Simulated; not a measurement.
System: rock-salt LaN. Method: r²SCAN+SOC (plane waves, PAW).

Numerical settings: plane-wave cutoff 560 eV, 12×12×12 k mesh, Fermi–Dirac smearing 0.01 eV, PAW data made under PBE.

Cell (relaxed at this level):

```cif
data_La4N4
_chemical_formula_sum 'La4 N4'
_space_group_name_H-M_alt 'Fm-3m'
_space_group_IT_number 225
_space_group_name_Hall '-F 4 2 3'
_cell_length_a 5.30466
_cell_length_b 5.30466
_cell_length_c 5.30466
_cell_angle_alpha 90.000
_cell_angle_beta 90.000
_cell_angle_gamma 90.000
loop_
_atom_site_label
_atom_site_type_symbol
_atom_site_symmetry_multiplicity
_atom_site_Wyckoff_symbol
_atom_site_fract_x
_atom_site_fract_y
_atom_site_fract_z
_atom_site_occupancy
La1 La 4 a 0.00000 0.00000 0.00000 1
N1 N 4 b 0.50000 0.50000 0.50000 1
```
(The calculation used a cell of 2 atoms; values per cell refer to that cell.)

Q: What does this level give for the bulk modulus, band gap, direct gap at Γ and pressure derivative B′ of the bulk modulus?

A: 
bulk modulus: 130 GPa
band gap: 0.12 eV (direct)
direct gap at Γ: 3.47 eV
pressure derivative B′ of the bulk modulus: 3.9

Computed values are for the static lattice.

Cost on a shared machine: roughly 6 core-minutes.
